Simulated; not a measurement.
The parent structure is ZrS2 in the CdI2 type structure (space group P-3m1, No. 164; layered, stacked along the Cartesian z axis).

```yaml
crystal:
  lattice:
    - [3.67430, 0.00000, 0.00000]
    - [-1.83715, 3.18204, 0.00000]
    - [0.00000, 0.00000, 5.86030]
  atoms:
    - { symbol: Zr, position: [0.00000, 0.00000, 0.00000] }
    - { symbol: S, position: [0.33333, 0.66667, 0.24615] }
    - { symbol: S, position: [0.66667, 0.33333, 0.75385] }
```

Method: r2SCAN+rVV10 (plane waves to 500 eV, PAW, no SOC).

Before the change:

- Gap character = indirect, K–Γ (87 % along) → L

It is then changed as follows: cell and atoms relaxed at a pressure of 5 GPa.

Q: Estimate the effect on the gap character.

A: The gap character changes from indirect, K–Γ (87 % along) → L to indirect, Γ → L.

Q: How does this affect the valence-band top at Γ?

A: The valence-band top at Γ (three highest levels, from the VBM) is 0.00, -0.48, -0.48 eV.

Load acts through the strain it causes; cell and atoms are relaxed under it. No phonon test of stability was made. No other phases were tried under pressure.

The program is a code for electronic structure.
